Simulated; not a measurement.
Start from WS₂ (space group P6_3/mmc, No. 194; layered, stacked along the Cartesian z axis).

```
WS2
1.0
    3.15413     0.00000     0.00000
   -1.57707     2.73156     0.00000
    0.00000     0.00000    12.14083
W S
2 4
Direct
  0.66667   0.33333   0.75000
  0.33333   0.66667   0.25000
  0.66667   0.33333   0.37970
  0.33333   0.66667   0.87970
  0.33333   0.66667   0.62030
  0.66667   0.33333   0.12030
```

Cartesian axes are those of the cell as printed.

Calculations: plane-wave PAW DFT at the PBE-D3(BJ) level (unnamed code 420 eV), no spin-orbit coupling.

Base values:

* **Hole mass**: 0.88 mₑ along c, 0.55 mₑ across (at Γ)
* **Band gap**: 0.88 eV

It is then changed as follows: a pure shear with ε_xz = ε_zx = 0.0167; the atoms relax in the strained cell.

Q: Estimate the effect on the hole mass.

A: The hole mass becomes 0.88 mₑ along z, 0.55 mₑ across (at Γ) (base: 0.88 mₑ along c, 0.55 mₑ across (at Γ)).

Q: What happens to the largest internal atomic displacement?

A: The largest internal atomic displacement is 0.053 Å.

Q: What happens to the band gap?

A: The band gap remains 0.88 eV.

Q: How does this affect the energy relative to the base?

A: The energy grows by 1.3 meV/atom.

With W present, leaving out spin-orbit coupling can change the band edges. Effective masses come from finite differences of ±0.01 Å⁻¹. Stability against distortions was not tested.
